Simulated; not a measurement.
## C on the Si site (6H silicon carbide host)

These are PBE, PAW (plane waves to 420 eV) values and carry that method's errors. Cell: 144 sites, 3×2×1 repeats of a cell of 24 atoms; final energies on a 2×2×1 shifted mesh. Site at the start: the Si(k2) site. Energies of charged states are corrected for periodic images (point charge plus alignment at distant sites). Dielectric constants: PBE linear response of the host. Host gap at this level: 2.01 eV. A cell of this size leaves errors of a few tenths of an eV. PBE underestimates the host's gap, which shifts levels and can delocalise carriers. Spin–orbit coupling is left out. Each state is the lowest found from its start.

Formation energies E_f are given with the Fermi level at the valence-band maximum. Chemical conditions: C-rich (Δμ(C) = 0.00 eV, Δμ(Si) = -0.41 eV; only phases computed here count, gases as isolated molecules at 0 K); Si-rich (Δμ(C) = -0.41 eV, Δμ(Si) = 0.00 eV; only phases computed here count, gases as isolated molecules at 0 K). Reference phases: C: graphite, Si: silicon.

Charges with a result: +1, 0, −1. Others weren't obtained, and one of them could lie lower, also by skipping a charge.

```tsv
charge	moment (μB)	largest move off a lattice site (Å)	image correction with alignment (eV)	E_f, C-rich (eV)	E_f, Si-rich (eV)
+1*	quenched	0.23	–	–	–
0	not spin-polarised	0.22	0.00	3.20	4.02
−1*	fractional	0.23	–	–	–
```

* At this level the carrier isn't localised at the defect: at charge +1 holes occupy the valence band; at charge −1 electrons occupy the conduction band. Such a state is shallow or no state of the defect, and this cell gives it no level.

Starting moments that weren't kept: charge +1 began with 1 μB and ended with 0.0.

No other site or start that was run ended lower by more than 0.1 eV.

Flagged in the runs: a doubtful potential alignment, a host whose relaxation on this sampling wasn't shown to rest.
